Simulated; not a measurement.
The reference is HgSe in the zinc blende structure (space group F-43m, No. 216).

```yaml
crystal:
  lattice:
    - [0.00000, 3.03148, 3.03148]
    - [3.03148, 0.00000, 3.03148]
    - [3.03148, 3.03148, 0.00000]
  atoms:
    - { symbol: Hg, position: [0.00000, 0.00000, 0.00000] }
    - { symbol: Se, position: [0.25000, 0.25000, 0.25000] }
```

Computed with LDA (PAW; 420 eV plane waves; spin-orbit coupling left out).

Strains are applied to the cell and any free atomic positions relax.

One change was made to it. Results:

```tsv
quantity	base	after
pressure	0.0 GPa	-2.3 GPa
energy relative to the base (free energy F)	0 meV/atom	+9.5 meV/atom
band gap	zero	zero
```

**Question.** What was done to the base?
A) isotropic strain +1.50 %
B) isotropic strain +0.50 %
C) isotropic strain −0.50 %

**Answer.** A, isotropic strain +1.50 %. For comparison, the energy relative to the base in the other runs: isotropic strain −0.50 % gives +1.2 meV/atom; isotropic strain +0.50 % gives +1.1 meV/atom.

The mesh was chosen for an insulator and is coarse for the gapless case. With Hg present, leaving out spin-orbit coupling can change the band edges. Stability against distortions was not tested. The final runs are not spin-polarised. The zero gap fits the material: zinc blende HgSe is known as a semimetal with an inverted band order.
